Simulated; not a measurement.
A structure of (Zn,Sn)N alloy cell SnZnN2 (wurtzite start) off equilibrium:

```
CELL_PARAMETERS angstrom
      6.82483     0.00089    -0.00001
      0.00077     5.90811     0.00020
     -0.00001     0.00019     5.52123
ATOMIC_POSITIONS crystal
  Zn 0.00947 0.32765 0.98832
  Zn 0.48949 0.34091 0.99285
  Zn 0.26012 0.83850 0.99252
  Sn 0.74225 0.82853 0.98845
  Sn 0.25570 0.16194 0.51043
  Sn 0.74402 0.17268 0.50577
  Zn 0.49207 0.66111 0.51111
  Sn 0.00653 0.67023 0.50560
  N  0.99989 0.33282 0.37440
  N  0.49957 0.33573 0.37220
  N  0.25172 0.83203 0.37203
  N  0.75006 0.83344 0.37851
  N  0.24969 0.16499 0.88123
  N  0.75179 0.16948 0.88123
  N  0.49706 0.66459 0.87239
  N  0.00057 0.66537 0.88094
```

All values below come from PBE (plane waves to 420 eV, PAW). Scalar-relativistic, without spin–orbit coupling. Its k-point mesh 3×4×4, Fermi–Dirac width 0.01 eV.

Q: What forces act on the atoms (eV/Å, in the order given), and what is the pressure?

A: 
| atom | Fx | Fy | Fz |
|---|---|---|---|
| Zn1 | -0.095 | 0.076 | 0.073 |
| Zn2 | 0.042 | 0.015 | 0.035 |
| Zn3 | -0.119 | -0.139 | 0.095 |
| Sn4 | -0.046 | -0.022 | 0.156 |
| Sn5 | 0.095 | -0.015 | 0.009 |
| Sn6 | -0.011 | 0.060 | -0.010 |
| Zn7 | 0.024 | 0.026 | -0.120 |
| Sn8 | 0.081 | -0.135 | -0.084 |
| N9 | 0.064 | 0.193 | -0.127 |
| N10 | -0.123 | -0.022 | -0.148 |
| N11 | 0.078 | -0.007 | -0.140 |
| N12 | -0.020 | 0.006 | -0.241 |
| N13 | 0.116 | 0.107 | 0.076 |
| N14 | -0.092 | -0.035 | 0.116 |
| N15 | -0.071 | -0.060 | 0.193 |
| N16 | 0.077 | -0.048 | 0.116 |

Pressure: 0.77 GPa.
